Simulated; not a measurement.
```xyz
36
Lattice="3.4421 0.0000 0.0000 -1.7211 2.9810 0.0000 0.0000 0.0000 50.8914" Properties=species:S:1:pos:R:3 pbc="T T T"
Be     0.0000     0.0000     0.0091
S      0.0000     0.0000     2.1292
Be     0.0000     3.9746     2.8367
S      0.0000     3.9746     4.9469
Be     0.0000     1.9873     5.6523
S      0.0000     1.9873     7.7635
Be     0.0000     0.0000     8.4737
S      0.0000     0.0000    10.5950
Be     0.0000     1.9873    11.3073
S      0.0000     1.9873    13.4276
Be     0.0000     0.0000    14.1400
S      0.0000     0.0000    16.2604
Be     0.0000     1.9873    16.9729
S      0.0000     1.9873    19.0930
Be     0.0000     0.0000    19.8005
S      0.0000     0.0000    21.9107
Be     0.0000     3.9746    22.6161
S      0.0000     3.9746    24.7273
Be     0.0000     1.9873    25.4375
S      0.0000     1.9873    27.5588
Be     0.0000     3.9746    28.2711
S      0.0000     3.9746    30.3914
Be     0.0000     1.9873    31.1038
S      0.0000     1.9873    33.2242
Be     0.0000     3.9746    33.9366
S      0.0000     3.9746    36.0568
Be     0.0000     1.9873    36.7643
S      0.0000     1.9873    38.8745
Be     0.0000     0.0000    39.5799
S      0.0000     0.0000    41.6911
Be     0.0000     3.9746    42.4013
S      0.0000     3.9746    44.5226
Be     0.0000     0.0000    45.2349
S      0.0000     0.0000    47.3552
Be     0.0000     3.9746    48.0676
S      0.0000     3.9746    50.1880
```

Method: PBE (plane waves to 420 eV, PAW). Scalar-relativistic, without spin–orbit coupling; PBE gaps are too small against experiment. Its k-point mesh 9×9×1, Fermi–Dirac width 0.01 eV.

### Question
Which polytype is this, and how does it compare with the cubic form?

### Answer
BeS 18R (hcchhh), stacking ACBABABACBCBCBACAC, hexagonality 67 %, space group R3m (a stacking that need not occur in nature); +4.0 meV/atom against 3C, layer spacing over a = 0.8214 (ideal 0.8165).
